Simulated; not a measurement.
A thermal frame of Al3Sc (Cu3Au type, fully ordered), cell Sc8Al24, started from the crystal [in the run: it stayed crystalline; mean temperature 772 K (target 800 K); density 2.91 g/cm³, volume +4 % from the start crystal's], from MD with PBE at 800 K. The numbers are results of PBE (plane waves, PAW), not measurements.

```
Property                                           Value
-----------------  -------------------------------------
plane-wave cutoff                                 420 eV
k-points               2x2x2 mesh shifted by half a step
Fermi-Dirac width                               0.086 eV
spin               not polarised; no spin-orbit coupling
```

A check of the k-sampling: on the last frame of the same run a denser mesh moved the PBE forces by 0.041 eV/Å rms, the static pressure by -0.03 GPa and the free energy by 8 meV/atom.

```xyz
32
Lattice="8.3150 0.0000 0.0000 0.0000 8.3150 0.0000 0.0000 0.0000 8.3150" Properties=species:S:1:pos:R:3:forces:R:3 pbc="T T T"
Al   -0.1490    2.5691    1.4564   0.671  -0.471  -0.375
Al    2.0276    0.3630    1.4250   0.890  -0.278  -0.146
Al    2.0740    2.3398   -0.6366  -0.094   0.311   0.128
Sc    0.1707    0.0902   -0.6143  -1.185   1.055  -0.340
Al    0.1335    2.2460    5.5467  -0.263   0.501   0.309
Al    2.2000    0.4247    5.5481  -0.300   0.051  -0.009
Al    2.3211    2.4867    3.3313  -0.723  -0.237   0.456
Sc    0.1013    0.4113    3.2997  -0.438  -0.345   1.215
Al   -0.1272    6.2778    1.6121   0.486   1.174  -0.650
Al    2.0889    4.5918    1.4666  -0.015  -0.391  -0.101
Al    2.1333    6.4688   -0.5350   0.087   0.044  -0.326
Sc   -0.1193    4.5905   -0.6681   1.134  -0.987  -0.837
Al    0.1447    6.5636    5.3915  -0.460   0.411   1.024
Al    2.1408    4.4318    5.7085  -0.178   0.277   0.260
Al    2.1915    6.6300    3.6528  -0.852   0.501  -1.046
Sc    0.2482    4.4578    3.7111  -1.371  -0.481  -1.082
Al    4.2635    2.3081    1.2680  -0.239   0.492   0.633
Al    6.3104    0.3254    1.3512  -0.065  -0.204  -0.092
Al    6.2133    2.2912   -0.7585   0.579   0.178   0.059
Sc    4.1786    0.2430   -0.5859   0.060   0.168  -0.684
Al    4.1731    2.5943    5.6009  -0.290  -1.124  -0.265
Al    6.3218    0.4492    5.4059  -0.036  -0.451   0.489
Al    6.1307    2.4291    3.4373   0.599   0.490  -0.013
Sc    4.2172    0.4004    3.4195  -0.445  -0.286   0.048
Al    4.2415    6.4995    1.4397  -0.152   0.529  -0.296
Al    6.2079    4.4488    1.2322  -0.131   0.096   1.130
Al    6.2781    6.5008   -0.9254  -0.364   0.600   0.492
Sc    4.2305    4.4694   -0.6020  -0.802   0.330  -0.693
Al    3.9944    6.7403    5.5529   1.006  -0.504   0.676
Al    6.0381    4.4255    5.4548   1.324   0.589   0.311
Al    6.1669    6.6637    3.4478   0.578  -0.382   0.434
Sc    4.0405    4.7280    3.5747   0.988  -1.656  -0.708
```

The free energy on this k-sampling (the code's own zero, frozen cores included) is -29998.2 eV, the static pressure (no kinetic part) comes out as -0.74 GPa and the rms force component is 0.618 eV/Å. The largest force is 2.05 eV/Å on atom 32.

Static stress tensor (GPa, compression positive):
```
-0.39  -0.48   0.38
-0.48  -0.86   0.26
 0.38   0.26  -0.96
```
